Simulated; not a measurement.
We consider antifluorite Na2O, described by r²SCAN0 (plane waves, PAW).

Run with plane-wave cutoff 520 eV, 8×8×8 k mesh, Fermi–Dirac smearing 0.01 eV, scalar-relativistic PAW data made under PBE.

Computed at the level's own relaxed cell.

Question: Give the computed band gap, pressure derivative B′ of the bulk modulus and bulk modulus.

Answer: 
- band gap: 4.66 eV (on the SCF k mesh)
- pressure derivative B′ of the bulk modulus: 4.4
- bulk modulus: 56.5 GPa

The result took about 9 core-minutes (a rough figure).
